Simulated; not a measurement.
## ZnInGaO₄ (space group R3m, No. 160)

Space group R3m, hexagonal axes (No. 160); a = b = 3.3107 Å, c = 25.7621 Å, α = β = 90.00°, γ = 120.00°

| atom | site | symmetry | x | y | z |
|---|---|---|---|---|---|
| In | 3a | 3m | 0.0000 | 0.0000 | 0.0031 |
| Ga | 3a | 3m | 0.0000 | 0.0000 | 0.7871 |
| Zn | 3a | 3m | 0.0000 | 0.0000 | 0.2187 |
| O | 3a | 3m | 0.0000 | 0.0000 | 0.8635 |
| O | 3a | 3m | 0.0000 | 0.0000 | 0.1210 |
| O | 3a | 3m | 0.0000 | 0.0000 | 0.7114 |
| O | 3a | 3m | 0.0000 | 0.0000 | 0.2952 |
(The calculation used a cell of 7 atoms; values per cell refer to that cell. It is an ordered model, with Ga and Zn in separate layers; in the real crystal they share one site at random, which gives the centrosymmetric space group R-3m.)

Computed with r2SCAN, no spin-orbit coupling. Γ-centred 12×12×12 mesh, Fermi–Dirac width 0.05 eV.

```yaml
volume_per_atom: 11.64 Å³
density: 6.40 g/cm³
band_gap: 1.77 eV, direct at Γ
electron_mass: 0.22 mₑ
Lowest conduction-band minima above the VBM: Γ 1.77 eV
total_energy: -2143.549 eV/atom (σ→0; compares only within this code and set-up)
```

Effective masses come from finite differences of ±0.01 Å⁻¹. No phonon test of stability was made.
